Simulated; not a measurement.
**Response to strain in CsSnI3**

The parent structure is CsSnI$_{3}$ in the cubic perovskite structure (space group Pm-3m, No. 221; a = 6.1305 Å). Axes: x, y, z lie along the cube axes.

Strains are applied to the cell and any free atomic positions relax; under biaxial strain the out-of-plane vector relaxes too.

The values are results of PBEsol (plane waves to 420 eV, PAW, no SOC), not measurements.

Notes on the quantities. energy relative to the base: free energy F.

```csv
change,shortest interatomic distance,energy relative to the base
base,3.065 Å,0 meV/atom
"biaxial strain −2.50 %, plane normal [111], relaxed out of plane",3.048 Å,+3.8 meV/atom
"biaxial strain −2.00 %, plane normal [111], relaxed out of plane",3.052 Å,+2.4 meV/atom
"biaxial strain −1.50 %, plane normal [111], relaxed out of plane",3.054 Å,+1.3 meV/atom
```

No phonon test of stability was made. The final runs are not spin-polarised. Many cubic perovskites are stable only at high temperature; tilts and polar distortions were not tested.

The program is a first-principles code.
